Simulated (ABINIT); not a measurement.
**A self-consistent single point of SiNi3 (Pm-3m, 4 atoms in the cell) with ABINIT**

Method of the run: PBE, norm-conserving pseudopotentials (PseudoDojo nc-sr-05 PBE standard) (plane waves; ABINIT).

This input was run:

```
# SiNi3, PseudoDojo nc-sr-05 PBE standard
pp_dirpath "./"
pseudos "Si.upf, Ni.upf"
acell 3*1.0
rprim
         6.7019571647    0.0000000000    0.0000000000
         0.0000000000    6.7019571647    0.0000000000
         0.0000000000    0.0000000000    6.7019571647
natom 4
ntypat 2
znucl 14 28
typat 1 2 2 2
xcart
         0.0000000000    0.0000000000    0.0000000000
         0.0000000000    3.3509785823    3.3509785823
         3.3509785823    0.0000000000    3.3509785823
         3.3509785823    3.3509785823    0.0000000000
ecut 98 Ry
occopt 7
tsmear 0.05 eV
nband 37
kptopt 1
ngkpt 7 7 7
nshiftk 1
shiftk 0 0 0
nstep 80
tolvrs 1.0e-12
prtwf 0
prtden 0
```

The program printed (abridged):

```
 Symmetries : space group Pm -3 m (#221); Bravais cP (primitive cubic)

 -outvars: echo values of preprocessed input variables --------
            acell      1.0000000000E+00  1.0000000000E+00  1.0000000000E+00 Bohr
             ecut      4.90000000E+01 Hartree
              ixc     -101130
         kptrlatt        7    0    0      0    7    0      0    0    7
          kptrlen      4.69137002E+01
            natom           4
            nband          37
            ngfft          45      45      45
             nkpt          20
            nstep          80
             nsym          48
           ntypat           2
           occopt           7
            rprim      6.7019571647E+00  0.0000000000E+00  0.0000000000E+00
                       0.0000000000E+00  6.7019571647E+00  0.0000000000E+00
                       0.0000000000E+00  0.0000000000E+00  6.7019571647E+00
          spgroup         221
           tolvrs      1.00000000E-12
           tsmear      1.83746627E-03 Hartree
            typat      1  2  2  2
             xred      0.0000000000E+00  0.0000000000E+00  0.0000000000E+00
                       0.0000000000E+00  5.0000000000E-01  5.0000000000E-01
                       5.0000000000E-01  0.0000000000E+00  5.0000000000E-01
                       5.0000000000E-01  5.0000000000E-01  0.0000000000E+00
            znucl       14.00000   28.00000

== DATASET  1 ==================================================================

 Real(R)+Recip(G) space primitive vectors, cartesian coordinates (Bohr,Bohr^-1):
 R(1)=  6.7019572  0.0000000  0.0000000  G(1)=  0.1492101  0.0000000  0.0000000
 R(2)=  0.0000000  6.7019572  0.0000000  G(2)=  0.0000000  0.1492101  0.0000000
 R(3)=  0.0000000  0.0000000  6.7019572  G(3)=  0.0000000  0.0000000  0.1492101
 Unit cell volume ucvol=  3.0102665E+02 bohr^3
 Angles (23,13,12)=  9.00000000E+01  9.00000000E+01  9.00000000E+01 degrees

 getcut: wavevector=  0.0000  0.0000  0.0000  ngfft=  45  45  45
         ecut(hartree)=     49.000   => boxcut(ratio)=   2.08347

12 -101130 2 -1 1510                          pspcod,pspxc,lmax,lloc,mmax
     nproj     2     2     2

12 -101130 2 -1 1372                          pspcod,pspxc,lmax,lloc,mmax
     nproj     2     2     2

   3.94610305E+03                                ecore*ucvol(ha*bohr**3)

_setup2: Arith. and geom. avg. npw (full set) are    4930.516    4930.505

--- !BeginCycle
solver: {iscf: 7, nstep: 80, nline: 4, wfoptalg: 0, }
tolerances: {tolvrs: 1.00E-12, }
...

     iter   Etot(hartree)      deltaE(h)  residm     vres2
 ETOT  1  -506.10824650938    -5.061E+02 4.143E-01 6.789E+02
 ETOT  2  -505.29887446844     8.094E-01 5.027E-02 1.077E+04
 ETOT  3  -507.30391847900    -2.005E+00 8.524E-03 1.913E+03
 ETOT  4  -507.30667518351    -2.757E-03 4.598E-03 1.917E+03
 ETOT  5  -507.48819428605    -1.815E-01 1.249E-03 1.072E+03
 ETOT  6  -507.65005078007    -1.619E-01 2.091E-03 1.824E+02
   [... 9 lines left out ...]
 ETOT 16  -507.66889720379    -1.330E-09 2.385E-04 2.769E-07
 ETOT 17  -507.66889720383    -4.297E-11 6.667E-05 6.311E-08
 ETOT 18  -507.66889720383     3.809E-12 1.793E-04 1.499E-10
 ETOT 19  -507.66889720384    -1.171E-11 4.926E-05 1.161E-12
 ETOT 20  -507.66889720382     1.285E-11 1.281E-04 1.306E-14

 At SCF step   20       vres2   =  1.31E-14 < tolvrs=  1.00E-12 =>converged.

 Cartesian components of stress tensor (hartree/bohr^3)
  sigma(1 1)=  2.29450248E-04  sigma(3 2)=  0.00000000E+00
  sigma(2 2)=  2.29450248E-04  sigma(3 1)=  0.00000000E+00
  sigma(3 3)=  2.29450248E-04  sigma(2 1)=  0.00000000E+00

 ----iterations are completed or convergence reached----

 reduced coordinates (array xred) for    4 atoms
       0.000000000000      0.000000000000      0.000000000000
       0.000000000000      0.500000000000      0.500000000000
       0.500000000000      0.000000000000      0.500000000000
       0.500000000000      0.500000000000      0.000000000000
 cartesian forces (eV/Angstrom) at end:
    1     -0.00000000000000    -0.00000000000000    -0.00000000000000
    2     -0.00000000000000    -0.00000000000000    -0.00000000000000
    3     -0.00000000000000    -0.00000000000000    -0.00000000000000
    4     -0.00000000000000    -0.00000000000000    -0.00000000000000
 frms,max,avg= 0.0000000E+00 0.0000000E+00   0.000E+00  0.000E+00  0.000E+00 e/A
 length scales=  1.000000000000  1.000000000000  1.000000000000 bohr
              =  0.529177208590  0.529177208590  0.529177208590 angstroms
 Fermi (or HOMO) energy (hartree) =   0.40087   Average Vxc (hartree)=  -0.49036
 Eigenvalues (hartree) for nkpt=  20  k points:
 kpt#   1, nband= 37, wtk=  0.00292, kpt=  0.0000  0.0000  0.0000 (reduced coord)
  -3.38907   -3.38795   -3.38795   -1.93533   -1.93533   -1.93533   -1.93353   -1.93353
  -1.93353   -1.92826   -1.92826   -1.92826   -0.02850    0.22925    0.25941    0.25941
   0.27724    0.27724    0.27724    0.34735    0.34735    0.34735    0.36901    0.36901
   0.36901    0.38015    0.38015    0.39159    0.40214    0.40214    0.40214    0.56632
   0.62752    0.62752    0.77825    0.77825    0.77825
      occupation numbers for kpt#   1
   2.00000    2.00000    2.00000    2.00000    2.00000    2.00000    2.00000    2.00000
   2.00000    2.00000    2.00000    2.00000    2.00000    2.00000    2.00000    2.00000
   2.00000    2.00000    2.00000    2.00000    2.00000    2.00000    2.00000    2.00000
   2.00000    2.00000    2.00000    2.00000    0.32829    0.32829    0.32829    0.00000
   0.00000    0.00000    0.00000    0.00000    0.00000
 prteigrs : prtvol=0 or 1, do not print more k-points.

--- !EnergyTerms
comment             : Components of total free energy in Hartree
kinetic             :  2.38661753402225E+02
hartree             :  1.65916019065643E+02
xc                  : -6.59158789897900E+01
Ewald energy        : -3.12395391806697E+02
psp_core            :  1.31088163666260E+01
local_psp           : -4.68086200846451E+02
non_local_psp       : -7.89579689482550E+01
internal            : -5.07668851756698E+02
'-kT*entropy'       : -4.54471266216219E-05
total_energy        : -5.07668897203825E+02
total_energy_eV     : -1.38143732355962E+04
band_energy         : -4.48802575870969E+01
...

-Cartesian components of stress tensor (GPa)         [Pressure= -6.7507E+00 GPa]
- sigma(1 1)=  6.75065822E+00  sigma(3 2)=  0.00000000E+00
- sigma(2 2)=  6.75065822E+00  sigma(3 1)=  0.00000000E+00
- sigma(3 3)=  6.75065822E+00  sigma(2 1)=  0.00000000E+00

 Calculation completed.
```

The run converged in 20 iterations.

The starting cell comes from a database of computed structures (which also holds hypothetical and non-ambient phases and stackings), without a prior relaxation at this level. Its lattice was rescaled by a random factor within 2.5 % of one. Spin polarisation is off. With a pressure of about -7 GPa the cell is away from its equilibrium volume at this level.

Cost on one core of a shared machine: roughly 6 min.
